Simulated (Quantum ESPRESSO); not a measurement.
Output of a Quantum ESPRESSO run (abridged):

```
     file Mg.pbe-n-kjpaw_psl.0.3.0.UPF: wavefunction(s)  3S renormalized
     G-vector sticks info
     --------------------
     sticks:   dense  smooth     PW     G-vecs:    dense   smooth      PW
     Sum        3853    1921    517               307645   108769   15801

     bravais-lattice index     =            4
     lattice parameter (alat)  =      11.8090  a.u.
     unit-cell volume          =    2276.8089 (a.u.)^3
     number of atoms/cell      =           16
     number of atomic types    =            3
     number of electrons       =        67.00
     number of Kohn-Sham states=           41
     kinetic-energy cutoff     =      50.0000  Ry
     charge density cutoff     =     400.0000  Ry
     scf convergence threshold =      1.0E-09
     mixing beta               =       0.3000
     number of iterations used =            8  plain     mixing
     Exchange-correlation= PBESOL
                           (   1   4  10   8   0   0   0)

     crystal axes: (cart. coord. in units of alat)
               a(1) = (   1.000000   0.000000   0.000000 )
               a(2) = (  -0.500000   0.866025   0.000000 )
               a(3) = (   0.000000   0.000000   1.596450 )

     reciprocal axes: (cart. coord. in units 2 pi/alat)
               b(1) = (  1.000000  0.577350 -0.000000 )
               b(2) = (  0.000000  1.154701  0.000000 )
               b(3) = (  0.000000 -0.000000  0.626390 )

     ./Mg.pbe-n-kjpaw_psl.0.3.0.UPF
     Pseudo is Projector augmented-wave + core cor, Zval =  2.0
     Shape of augmentation charge: PSQ
     Using radial grid of 1129 points,  4 beta functions with:
     Q(r) pseudized with 0 coefficients

     ./Zn_pbe_v1.uspp.F.UPF
     Pseudo is Ultrasoft, Zval = 20.0
     Using radial grid of  943 points,  6 beta functions with:
     Q(r) pseudized with  8 coefficients,  rinner =    1.100   1.100   1.100
                                                       1.100   1.100

   [... lines left out ...]
        k(    2) = (   0.0000000   0.0000000   0.2087966), wk =   0.0370370
        k(    3) = (   0.0000000   0.1924501   0.0000000), wk =   0.1111111
        k(    4) = (   0.0000000   0.1924501   0.2087966), wk =   0.2222222
        k(    5) = (   0.0000000   0.3849002   0.0000000), wk =   0.1111111
        k(    6) = (   0.0000000   0.3849002   0.2087966), wk =   0.2222222
        k(    7) = (   0.0000000  -0.5773503   0.0000000), wk =   0.0555556
        k(    8) = (   0.0000000  -0.5773503   0.2087966), wk =   0.1111111
        k(    9) = (   0.1666667   0.2886751   0.0000000), wk =   0.1111111
        k(   10) = (   0.1666667   0.2886751   0.2087966), wk =   0.2222222
        k(   11) = (   0.1666667   0.4811252   0.0000000), wk =   0.2222222
        k(   12) = (   0.1666667   0.4811252   0.2087966), wk =   0.4444444
        k(   13) = (   0.3333333   0.5773503   0.0000000), wk =   0.0370370
        k(   14) = (   0.3333333   0.5773503   0.2087966), wk =   0.0740741

     Dense  grid:   307645 G-vectors     FFT dimensions: (  75,  75, 125)

     Smooth grid:   108769 G-vectors     FFT dimensions: (  54,  54,  90)

     Initial potential from superposition of free atoms

     starting charge      65.9869, renormalised to      67.0000
     Self-consistent Calculation

     iteration #  1     ecut=    50.00 Ry     beta= 0.30
     Davidson diagonalization with overlap
     ethr =  1.00E-02,  avg # of iterations =  2.1

     total energy              =   -1271.55783789 Ry
     estimated scf accuracy    <     109.34352739 Ry

     iteration #  2     ecut=    50.00 Ry     beta= 0.30
     Davidson diagonalization with overlap
     ethr =  1.00E-02,  avg # of iterations =  6.6

     total energy              =   -1302.53388511 Ry
     estimated scf accuracy    <     324.56335011 Ry

     iteration #  3     ecut=    50.00 Ry     beta= 0.30
     Davidson diagonalization with overlap
     ethr =  1.00E-02,  avg # of iterations =  6.3

     total energy              =   -1325.30480460 Ry
     estimated scf accuracy    <      27.49614538 Ry

   [... 18 blocks of this kind left out ...]

     iteration # 22     ecut=    50.00 Ry     beta= 0.30
     Davidson diagonalization with overlap
     ethr =  3.60E-12,  avg # of iterations =  7.4

     total energy              =   -1323.02983834 Ry
     estimated scf accuracy    <          2.4E-09 Ry

     iteration # 23     ecut=    50.00 Ry     beta= 0.30
     Davidson diagonalization with overlap
     ethr =  3.60E-12,  avg # of iterations =  2.8
     End of self-consistent calculation

          k = 0.0000 0.0000 0.0000 ( 13537 PWs)   bands (ev):

  -121.4770-107.8127 -75.6348 -75.6348 -75.6342 -65.2238 -65.2083 -65.2083
    -2.7520  -2.4361  -2.4160  -2.4160  -2.4086  -2.4086  -1.3019  -1.1370
     1.6053   1.6939   1.6939   1.8410   1.8410   2.0070   2.3608   2.3791
     2.3791   2.7273   2.7273   2.9471   3.3200   3.4589   3.4646   3.4646
     3.5870   3.5870   3.6434   3.8250   4.2144   4.5793   4.5793   4.5958
     4.5958

          k = 0.0000 0.0000 0.2088 ( 13566 PWs)   bands (ev):

  -121.4770-107.8127 -75.6348 -75.6348 -75.6342 -65.2238 -65.2083 -65.2083
    -2.5923  -2.4350  -2.4160  -2.4160  -2.4087  -2.4087  -2.0482  -0.0744
     1.2853   1.7075   1.7075   1.7219   1.8219   1.8219   2.2434   2.5113
     2.5586   2.5586   2.8113   2.8113   2.8728   2.9610   3.0455   3.0455
     3.2468   3.2468   4.5510   4.9979   5.2139   5.2139   5.3571   5.3571
     5.4602

   [... 12 blocks of this kind left out ...]

     the Fermi energy is     4.5606 ev

!    total energy              =   -1323.02983834 Ry
     estimated scf accuracy    <          7.5E-11 Ry
     smearing contrib. (-TS)   =      -0.01483689 Ry
     internal energy E=F+TS    =   -1323.01500145 Ry

     The total energy is F=E-TS. E is the sum of the following terms:
     one-electron contribution =   -1062.44471955 Ry
     hartree contribution      =     546.61241444 Ry
     xc contribution           =    -102.24916573 Ry
     ewald contribution        =    -278.65521673 Ry
     one-center paw contrib.   =    -426.27831387 Ry

     convergence has been achieved in  23 iterations

     Forces acting on atoms (cartesian axes, Ry/au):

     atom    1 type  1   force =     0.00101727    0.00058732    0.00000000
     atom    2 type  1   force =    -0.00000000   -0.00117465   -0.00000000
     atom    3 type  1   force =    -0.00101727    0.00058732    0.00000000
     atom    4 type  1   force =     0.00094066    0.00054309    0.00000000
     atom    5 type  1   force =    -0.00000000   -0.00108618   -0.00000000
     atom    6 type  1   force =    -0.00094066    0.00054309    0.00000000
     atom    7 type  1   force =    -0.00131992    0.00076205    0.00092100
     atom    8 type  1   force =     0.00131992    0.00076205   -0.00092100
     atom    9 type  1   force =    -0.00000000   -0.00152411    0.00092100
     atom   10 type  1   force =    -0.00131992    0.00076205   -0.00092100
     atom   11 type  1   force =     0.00131992    0.00076205    0.00092100
     atom   12 type  1   force =     0.00000000   -0.00152411   -0.00092100
     atom   13 type  1   force =     0.00000000    0.00000000   -0.00158636
     atom   14 type  1   force =     0.00000000    0.00000000    0.00158636
     atom   15 type  2   force =    -0.00000000   -0.00000000    0.00000000
     atom   16 type  3   force =    -0.00000000   -0.00000000    0.00000000

     Total force =     0.005634     Total SCF correction =     0.000002

          total   stress  (Ry/bohr**3)                   (kbar)     P=       -8.02
  -0.00005740   0.00000000   0.00000000           -8.44        0.00        0.00
   0.00000000  -0.00005740   0.00000000            0.00       -8.44        0.00
   0.00000000   0.00000000  -0.00004879            0.00        0.00       -7.18

   JOB DONE.
```

What input produced this log?

Other spellings and defaults could give the same log, and not every line can be read from it. The input that was run (DFT, PBEsol, plane waves, SSSP 1.1.2 efficiency (PBE) pseudopotentials):

```fortran
&control
   calculation = 'scf'
   outdir = './work'
   pseudo_dir = './'
   tprnfor = .true.
   tstress = .true.
/
&system
   ibrav = 4
   celldm(1) = 11.80901225
   celldm(3) = 1.5964496632
   nat = 16
   ntyp = 3
   ecutwfc = 50
   ecutrho = 400
   occupations = 'smearing'
   smearing = 'fd'
   degauss = 0.0073499
   input_dft = 'pbesol'
/
&electrons
   conv_thr = 1.0d-9
   mixing_beta = 0.3
/
ATOMIC_SPECIES
Mg    24.3050  Mg.pbe-n-kjpaw_psl.0.3.0.UPF
Zn    65.3800  Zn_pbe_v1.uspp.F.UPF
Cu    63.5460  Cu_pbe_v1.2.uspp.F.UPF
ATOMIC_POSITIONS crystal
Mg    0.99912000    0.49956000    0.00000000
Mg    0.50044000    0.00088000    0.00000000
Mg    0.50044000    0.49956000    0.00000000
Mg    0.99752000    0.49876000    0.50000000
Mg    0.50124000    0.00248000    0.50000000
Mg    0.50124000    0.49876000    0.50000000
Mg    0.16196000    0.83804000    0.25284000
Mg    0.67608000    0.83804000    0.74716000
Mg    0.16196000    0.32392000    0.25284000
Mg    0.16196000    0.83804000    0.74716000
Mg    0.67608000    0.83804000    0.25284000
Mg    0.16196000    0.32392000    0.74716000
Mg    0.66666667    0.33333333    0.24977000
Mg    0.66666667    0.33333333    0.75023000
Zn    0.00000000    0.00000000    0.00000000
Cu    0.00000000    0.00000000    0.50000000
K_POINTS automatic
6 6 3  0 0 0
```

The starting cell comes from a database of computed structures (which also holds hypothetical and non-ambient phases and stackings), without a prior relaxation at this level. Spin polarisation is off.
